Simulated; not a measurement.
Worked example: self-consistent single point of MgMn2O4 (P-3m1, 7 atoms in the cell) in the unnamed code.

Method of the run: LDA (PW92), PAW files made with PBE (plane waves; the unnamed code).

The change in words: lattice scaled by 0.98. Reference geometry:
```yaml
crystal:
  lattice:
    - [3.09290, 0.00000, 0.00000]
    - [-1.54645, 2.67853, 0.00000]
    - [0.00000, 0.00000, 10.13797]
  atoms:
    - { symbol: Mg, position: [0.00000, 0.00000, 0.00000] }
    - { symbol: Mn, position: [0.00000, 0.00000, 0.73073], spin: 4.0 }
    - { symbol: Mn, position: [0.00000, 0.00000, 0.26927], spin: 4.0 }
    - { symbol: O, position: [0.66667, 0.33333, 0.12402] }
    - { symbol: O, position: [0.33333, 0.66667, 0.87598] }
    - { symbol: O, position: [0.66667, 0.33333, 0.65128] }
    - { symbol: O, position: [0.33333, 0.66667, 0.34872] }
```
(The spins are starting values, not results.)

Reference input (self-consistent single point, DFT, LDA (PW92), plane waves, PAW files made with PBE): kpoints.mp_grid.grid = 7 7 2; hamiltonian.xc = lda; hamiltonian.pseudopotentials = {kind: paw} (the program's default PAW files); magnetization.spin_polarized = true; scf.occupations.method = gaussian; scf.occupations.width = 0.2 eV. This run's input differs from it in these lines:

Unnamed-code input:
```diff
@@ -2,13 +2,13 @@
   lattice:
-    - [3.092899, 0.000000, 0.000000]
-    - [-1.546450, 2.678529, 0.000000]
-    - [0.000000, 0.000000, 10.137973]
+    - [3.031041, 0.000000, 0.000000]
+    - [-1.515521, 2.624958, 0.000000]
+    - [0.000000, 0.000000, 9.935214]
   atoms:
     - { symbol: Mg, position_ang: [0.000000, 0.000000, 0.000000] }
-    - { symbol: Mn, position_ang: [0.000000, 0.000000, 7.408121], spin: 4.0 }
-    - { symbol: Mn, position_ang: [0.000000, 0.000000, 2.729852], spin: 4.0 }
-    - { symbol: O, position_ang: [1.546451, 0.892842, 1.257311] }
-    - { symbol: O, position_ang: [-0.000002, 1.785687, 8.880662] }
-    - { symbol: O, position_ang: [1.546451, 0.892842, 6.602659] }
-    - { symbol: O, position_ang: [-0.000002, 1.785687, 3.535314] }
+    - { symbol: Mn, position_ang: [0.000000, 0.000000, 7.259959], spin: 4.0 }
+    - { symbol: Mn, position_ang: [0.000000, 0.000000, 2.675255], spin: 4.0 }
+    - { symbol: O, position_ang: [1.515522, 0.874985, 1.232165] }
+    - { symbol: O, position_ang: [-0.000002, 1.749973, 8.703049] }
+    - { symbol: O, position_ang: [1.515522, 0.874985, 6.470606] }
+    - { symbol: O, position_ang: [-0.000002, 1.749973, 3.464608] }
 kpoints:
```

Log, with long lists cut:

```
SCF iter   1: F=—  HF=-11807.213317 eV  |F-HF|=—  |Δ(HF+E_count)|=         —  Δρ=7.59e-2 (↑7.59e-2 ↓7.45e-2)  dr2=2.05e1  dr2_m=2.19e-1  M=7.573 μB ∫|m|=7.731 μB  β_m=0.30  ethr=3.10e-3  ⟨swp⟩=6.3  Hψ=5506  notcnv=0  defer=4
Mixer restart at iter 1: flushing history
all-band conjugate gradients solve this SCF's bands
preconditioner: auto → Kerker (q_TF=auto, 2.634 Å⁻¹)
   [... lines left out ...]
SCF iter  14: F=—  HF=-11806.547988 eV  |F-HF|=—  |Δ(HF+E_count)|=   5.80e-8  Δρ=8.44e-6 (↑7.64e-6 ↓8.44e-6)  dr2=2.72e-7  dr2_m=1.37e-9  M=7.997 μB ∫|m|=8.062 μB  β_m=0.96  ethr=8.87e-10  ⟨swp⟩=2.3  Hψ=2134  notcnv=0  defer=111
SCF iter  15: F=-11806.547988 eV  HF=-11806.547988 eV  |F-HF|=1.14e-8  |Δ(HF+E_count)|=   3.96e-8  Δρ=2.34e-6 (↑2.22e-6 ↓2.34e-6)  dr2=1.48e-8  dr2_m=4.12e-11  M=7.997 μB ∫|m|=8.062 μB  ethr=1.56e-10  ⟨swp⟩=9.8  Hψ=6372  notcnv=0
SCF 1 converged in 15 iterations: F = -11806.547988 eV  dr2 = 1.48e-8
this state was not tested for a lower state beside it, because too few of the mixer's solves of this state at the end of the SCF gave a reading for the test …
Magnetization: 7.9975 μB (35.9987 up, 28.0013 down)
Absolute magnetization: 8.0714 μB (∫|ρ↑−ρ↓|, with the PAW one-centre terms)
Spin contamination: 0.0844 ħ² per cell (⟨S²⟩ above its minimum at these occupations)
Per-site moments (μB) at R_I (Å): [(0.00807980363731899, 0.8828495705573469), (3.17027169142606, 0.7919012462432433), (3.170271691426059, 0.7919012462432432), (0.12581805462251963, 0.8828495705573475), (0.1258180546225194, 0.8828495705573469), [...]
Free energy (F): -11806.547988 eV
   [... lines left out ...]
Fermi energy:    9.097739 eV
   [... lines left out ...]
  atom   7  O     -0.00000000    -0.00000000    -1.05270297
--- Stress (GPa, compression-positive) ---
      -13.843882       0.000000       0.000000
        0.000000     -13.843882      -0.000000
        0.000000      -0.000000      -9.158692
  P = ⅓ Tr σ = -12.2822 GPa (-122.822 kbar)
  The stress holds the Pulay correction. Without it, at fixed plane waves, as pw.x and ABINIT print it: P = -12.9175 GPa
```

The run converged in 15 iterations. Against the reference run the free energy drops by 70.4 meV/atom, the pressure goes from -19.26 to -12.28 GPa, the largest force goes from 1.609 to 1.053 eV/Å and the size of the net moment stays at 1.14 μB/atom.

The starting cell comes from a database of computed structures (which also holds hypothetical and non-ambient phases and stackings), without a prior relaxation at this level. Its lattice was rescaled by a random factor within 2.5 % of one. For this run, on top of that: lattice scaled by 0.98. The magnetic order is the one reached from the typed start; others were not searched systematically. With a pressure of about -12 GPa the cell is away from its equilibrium volume at this level. Forces in this geometry exceed 1 eV/Å. The unnamed code's pressure includes its estimate of the finite-basis (Pulay) stress. Without the estimate this run gives -12.92 GPa.
